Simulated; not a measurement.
A computed series for SnO: response to strain

Base system: SnO (space group P4/nmm, No. 129; a = 3.769 Å, c = 4.557 Å; layered, stacked along the Cartesian z axis; relaxed with 0.1 eV smearing). Axes: x, y, z lie along a, b, c of the conventional cell.

Strains are applied to the cell and any free atomic positions relax.

Method: Kohn–Sham DFT with the PBEsol-D3(BJ) functional, run with PAW and 420 eV plane waves, no SOC.

Notes on the quantities. pressure: mean of the normal stresses, compression positive; energy relative to the base: free energy F.

| change | pressure | largest internal atomic displacement | shortest interatomic distance | energy relative to the base |
|---|---|---|---|---|
| base | 0.0 GPa | – | 2.211 Å | 0 meV/atom |
| uniaxial strain ε_zz = +0.60 % | -0.2 GPa | – | 2.212 Å | +0.1 meV/atom |
| uniaxial strain ε_zz = +1.20 % | -0.4 GPa | 0.011 Å | 2.212 Å | +0.4 meV/atom |
| uniaxial strain ε_zz = +1.80 % | (withheld) | (withheld) | (withheld) | (withheld) |
| uniaxial strain ε_zz = +2.40 % | -0.7 GPa | 0.023 Å | 2.214 Å | +1.6 meV/atom |
| uniaxial strain ε_zz = +3.00 % | -0.8 GPa | 0.028 Å | 2.214 Å | +2.5 meV/atom |

Problem. Fill in the withheld entries from the trend.

Solution. 
- uniaxial strain ε_zz = +1.80 %, pressure: -0.5 GPa
- uniaxial strain ε_zz = +1.80 %, largest internal atomic displacement: 0.017 Å
- uniaxial strain ε_zz = +1.80 %, shortest interatomic distance: 2.213 Å
- uniaxial strain ε_zz = +1.80 %, energy relative to the base: +1.0 meV/atom

Stability against distortions was not tested. The final runs are not spin-polarised.
